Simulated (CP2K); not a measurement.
**How far to go with the k-point mesh: the (110) slab of BP (cut from a parent of space group no. 216; 8 atoms in the cell)**

```
BP
1.0
    4.56270     0.00000     0.00000
    0.00000     3.22632     0.00000
    0.00000     0.00000    18.83939
B P
4 4
Cartesian
  0.00000   2.41974   8.61311
  2.28135   0.80658   7.00000
  0.00000   2.41974  11.83939
  2.28135   0.80658  10.22629
  1.14068   2.41974   7.00000
  3.42203   0.80658   8.61311
  1.14068   2.41974  10.22629
  3.42203   0.80658  11.83939
```

Level of theory: PBE, GPW, DZVP-MOLOPT-PBE-GTH basis, GTH-PBE potentials (POTENTIAL_UZH) (CP2K).

Base settings: CUTOFF = 400 Ry; REL_CUTOFF = 60 Ry; SMEAR/METHOD = FERMI_DIRAC; ELECTRONIC_TEMPERATURE = 580.23 K; KPOINTS/SCHEME = MONKHORST-PACK 3 3 1; XC_FUNCTIONAL = PBE; B/BASIS_SET = DZVP-MOLOPT-PBE-GTH-q3; B/POTENTIAL = GTH-PBE-q3; P/BASIS_SET = DZVP-MOLOPT-PBE-GTH-q5; P/POTENTIAL = GTH-PBE-q5.

Moved along: GAMMA_CENTERED.

Only quantities that move along the ladder and can be compared are tabulated.

The starting cell has typed, rounded lattice constants, without a prior relaxation at this level. The slab is cut from that crystal, and its faces are unrelaxed. Its lattice was rescaled by up to half a per cent. Spin polarisation is off, though cut faces can carry moments; the slab shows no gap. Values carry the incompleteness of an atom-centred basis. In the base run, forces exceed 1 eV/Å. Without a gap this mesh is coarse (it stands for a supercell whose shortest in-plane vector is 10 Å).

```csv
KPOINTS/SCHEME,free energy less the last step's (meV/atom),largest difference of a force vector from the last step's (eV/Å)
MONKHORST-PACK 2 2 1,231.07,0.335
MONKHORST-PACK 2 3 1,58.66,0.213
MONKHORST-PACK 3 3 1,51.15,0.260
MONKHORST-PACK 3 4 1,15.73,0.058
MONKHORST-PACK 4 5 1,4.06,0.091
MONKHORST-PACK 4 6 1,1.59,0.027
MONKHORST-PACK 5 6 1,1.33,0.050
MONKHORST-PACK 5 8 1,0.09,0.025
MONKHORST-PACK 6 9 1,0.03,0.008
MONKHORST-PACK 7 10 1,-0.06,0.008
MONKHORST-PACK 9 12 1,-0.06,0.004
MONKHORST-PACK 10 14 1,-0.06,0.004
MONKHORST-PACK 12 16 1,-0.02,0.001
MONKHORST-PACK 14 19 1,0.00,0.002
MONKHORST-PACK 16 22 1,0.00,0.001
MONKHORST-PACK 19 26 1,0.00,0.000
```

Coarsest KPOINTS/SCHEME that holds the forces within 0.02 eV/Å of the last step, with all finer ones: MONKHORST-PACK 6 9 1; the step before is off by 0.025 eV/Å.

Coarsest KPOINTS/SCHEME that holds the free energy within 5 meV/atom of the last step, with all finer ones: MONKHORST-PACK 4 5 1; the step before is off by 16 meV/atom.
